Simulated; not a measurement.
# Migration barriers: interstitial C in WN (P-6m2), neutral cell

Defect: interstitial C in WN (P-6m2), neutral cell. All values below come from PBE, PAW (plane waves to 420 eV).

54-site cell at the relaxed PBE lattice, a 2×2×2 k-point mesh shifted by half a step along c, smearing 0.10 eV, spin-restricted, no finite-size correction. Energies are static. Spin-orbit coupling is left out. The host's phase is taken as given; its stability against other phases was not computed. Sites that were not tried may lie lower.

Barriers: single points on a 4×4×3 k-point mesh shifted by half a step along c at the bands' geometries (they differ from the bands' own by up to 0.17 eV, and are uncertain by about as much).

```tsv
Route	Start site over the lowest site run (eV)	Hop (Å)	Forward barrier (eV)	Backward barrier (eV)	Neighbours at the start	Neighbours at the saddle	Saddle order	Forward, on the band's own sampling (eV)
several atoms move together, C the farthest	0.00	1.65	3.33	3.33	N at 1.32; 3 W at 2.00 Å	2 N at 1.85; 3 W at 1.99 Å	not checked, on a symmetry element	3.50
```

Paths come from climbing-image nudged elastic band runs.  A band can be held on a symmetry element, so unchecked saddle points there may be too high.
